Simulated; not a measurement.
A 96-atom cell of B on the Si site in HfSiO4 (I4_1/amd), charge −1, off equilibrium (a step of a relaxation). Computed with PBE, PAW (plane waves to 420 eV). 2×2×2 shifted k-points, no spin polarisation. The relaxation began from host sites, with small random moves.

```
96
Lattice="6.645 6.645 0.000 -6.645 6.645 0.000 0.000 0.000 12.028" Properties=species:S:1:pos:R:3 pbc="T T T"
Hf    -0.017     0.003     0.050
Hf    -3.303     3.324     3.030
Hf    -0.014     3.238     1.543
Hf    -3.408     6.634     4.490
Hf     3.339     3.315     3.018
Hf    -0.005     6.653     0.026
Hf     3.380     6.623     4.467
Hf     0.017    10.030     1.563
B      0.005    -0.024     2.930
Si    -3.333     3.320    -0.016
Si     0.069     3.305     4.526
Si    -3.340     6.651     1.498
Si     3.318     3.339     0.018
Si    -0.009     6.658     3.014
Si     3.321     6.641     1.509
Si    -0.021     9.914     4.557
O      0.035     1.183     1.953
O     -2.115     3.302     1.077
O     -3.327     4.530     4.942
O     -5.455     6.629     4.025
O      0.002     2.114     5.603
O     -1.222     3.348     3.428
O     -3.288     5.411     2.595
O     -4.547     6.676     0.408
O      1.247     3.353     3.476
O      0.022     4.547     5.613
O     -2.103     6.679     0.421
O     -3.307     7.895     2.593
O      2.090     3.343     1.109
O      0.001     5.429     1.916
O     -1.246     6.653     4.095
O     -3.321     8.731     4.932
O      3.347     4.535     4.936
O      1.233     6.650     4.093
O     -0.008     7.906     1.943
O     -2.096    10.008     1.094
O      3.309     5.423     2.569
O      2.092     6.646     0.392
O      0.017     8.713     5.627
O     -1.231     9.957     3.451
O      4.543     6.658     0.380
O      3.292     7.858     2.556
O      1.242     9.935     3.436
O     -0.005    11.140     5.608
O      5.458     6.610     4.014
O      3.323     8.733     4.930
O      2.094     9.982     1.075
O      0.018    12.158     1.941
Hf    -0.015    -0.011     5.882
Hf    -3.327     3.323     9.014
Hf    -0.011     3.322     7.510
Hf    -3.335     6.652    10.530
Hf     3.307     3.321     9.030
Hf    -0.002     6.616     6.019
Hf     3.317     6.648    10.525
Hf     0.006     9.968     7.515
Si    -0.011     0.003     8.985
Si    -3.328     3.300     6.018
Si    -0.010     3.331    10.537
Si    -3.332     6.648     7.527
Si     3.332     3.306     6.020
Si    -0.007     6.649     9.034
Si     3.333     6.638     7.515
Si    -0.006     9.988    10.543
O     -0.011     1.210     7.884
O     -2.111     3.313     7.122
O     -3.329     4.546    10.930
O     -5.441     6.652    10.088
O     -0.007     2.112    11.618
O     -1.228     3.328     9.441
O     -3.318     5.423     8.613
O     -4.558     6.647     6.442
O      1.213     3.341     9.435
O     -0.007     4.545    11.627
O     -2.107     6.655     6.425
O     -3.322     7.871     8.609
O      2.092     3.320     7.101
O     -0.010     5.422     7.947
O     -1.234     6.660    10.119
O     -3.334     8.751    10.957
O      3.300     4.550    10.941
O      1.212     6.653    10.122
O     -0.007     7.866     7.932
O     -2.109     9.946     7.117
O      3.316     5.418     8.610
O      2.109     6.630     6.410
O     -0.002     8.774    11.657
O     -1.231     9.967     9.457
O      4.562     6.631     6.437
O      3.317     7.859     8.596
O      1.220     9.968     9.456
O     -0.006    11.222    11.621
O      5.418     6.634    10.092
O      3.296     8.745    10.921
O      2.092     9.941     7.114
O     -0.015    12.070     7.891
```

Q: Which atoms (counted from 1) feel the largest forces, and how much energy is released by the end of this relaxation?

A: 
```json
[
 {"atom": "Si11", "Fx": "-2.24", "Fy": "0.84", "Fz": "-0.07", "size (eV/Å)": "2.39"},
 {"atom": "Si16", "Fx": "0.92", "Fy": "0.47", "Fz": "-1.76", "size (eV/Å)": "2.04"},
 {"atom": "Si15", "Fx": "0.00", "Fy": "-0.03", "Fz": "-1.62", "size (eV/Å)": "1.62"},
 {"atom": "O25", "Fx": "1.05", "Fy": "-0.14", "Fz": "-1.13", "size (eV/Å)": "1.55"},
 {"atom": "O20", "Fx": "-1.12", "Fy": "0.01", "Fz": "-0.79", "size (eV/Å)": "1.37"},
 {"atom": "O17", "Fx": "-0.25", "Fy": "-0.86", "Fz": "0.98", "size (eV/Å)": "1.33"}
]
```
Relaxation lowers the energy by 0.59 eV.
